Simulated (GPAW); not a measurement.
A working GPAW input for TiPbO3 (Pm-3m, 5 atoms in the cell) (DFT PBE, plane waves, GPAW PAW datasets PBE (gpaw-data 1.0.1)):

```python
from ase import Atoms
from ase.units import GPa
from gpaw import GPAW

atoms = Atoms(['Ti', 'Pb', 'O', 'O', 'O'],
              cell=[[3.913483, 0.000000, 0.000000],
                    [0.000000, 3.913483, 0.000000],
                    [0.000000, 0.000000, 3.913483]],
              scaled_positions=[[0.500000, 0.500000, 0.500000],
                                [0.000000, 0.000000, 0.000000],
                                [0.500000, 0.000000, 0.500000],
                                [0.000000, 0.500000, 0.500000],
                                [0.500000, 0.500000, 0.000000]],
              pbc=True)

calc = GPAW(mode={'name': 'pw', 'ecut': 900},
            xc='PBE',
            kpts={'size': (6, 6, 6), 'gamma': True},
            occupations={'name': 'fixed-uniform'},
            nbands=-4,
            convergence={'forces': 0.001, 'bands': -2},
            symmetry={'symmorphic': False, 'tolerance': 0.0005},
            maxiter=150)

atoms.calc = calc

energy = atoms.get_potential_energy()
print('Energy (eV):', round(energy, 6))
forces = atoms.get_forces()
print('Forces (eV/Ang):')
print(forces.round(5))
stress = atoms.get_stress()
print('Stress (GPa, Voigt):', (stress / GPa).round(4))
```

The run converged in 37 iterations: free energy E − TS (from the program's reference atoms) -37.3818 eV; top of the valence band (on the code's own zero) 7.54 eV; gap on the k-point mesh 1.59 eV. Each of these slips is then made, one at a time:

(1)
```diff
-                                [0.000000, 0.500000, 0.500000],
-                                [0.500000, 0.500000, 0.000000]],
+                                [0.000000, 0.500000, 0.500000]],
```

(2)
```diff
+            setups={'Pb': 'pv'},
```

Predict the outcome of each change.


(1) An atom count that does not match the list of atoms. The program stopped before any SCF iteration, with the message: ValueError: Array "positions" has wrong length: 4 != 5..

(2) A potential or basis that cannot be found. The program stopped before any SCF iteration, with the message: FileNotFoundError: Could not find required PAW dataset file "Pb.pv.PBE"..

The starting cell comes from a database of computed structures (which also holds hypothetical and non-ambient phases and stackings), without a prior relaxation at this level. Its lattice was rescaled by a random factor within 2.5 % of one. Spin-orbit coupling is off.

Left out of this page: 3 runs of the series outside the window shown, repeating another row's setting, or not comparable.
